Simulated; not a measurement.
## HF on the (110) surface of silicon (H on every dangling bond; a constructed slab, bottom: 2 Si), one in a cell of 42 Å², started at the site 'hollow H-H-H'

All values below come from PBE with D3(BJ) dispersion (plane waves to 420 eV, PAW).

Slab: 34 atoms, 12.1 Å thick at the start with caps and adatoms under the adsorbate (thin: gaps and levels are the slab's own); k 3x4x1, smearing 0.01 eV, dipole-corrected; 16 atoms held, the rest relaxed; no symmetry held; no spin, no spin-orbit, no U. At the end no host atom lies within bonding distance. In D3-corrected PBE it is, or lies within 0.03 eV of, the lowest of the starts that converged.

The adsorption energy against HF(g) is -14 kJ/mol and the change of the step from the bottom to the top vacuum level, against the clean slab is 1.05 eV. The energy released by relaxation is 0.068 eV. The height of the binding atom over the mean of the host atoms within 0.3 Å of the top one is 1.740 Å. The nearest host atoms of the binding atom is H at 2.57 Å, H at 2.74 Å, H at 2.79 Å and the largest move of a host atom comes out as 0.12 Å. The cost comes out as around 12 core-minutes (rough).

A negative adsorption energy means that the adsorbate is more stable on the surface than in its reference.
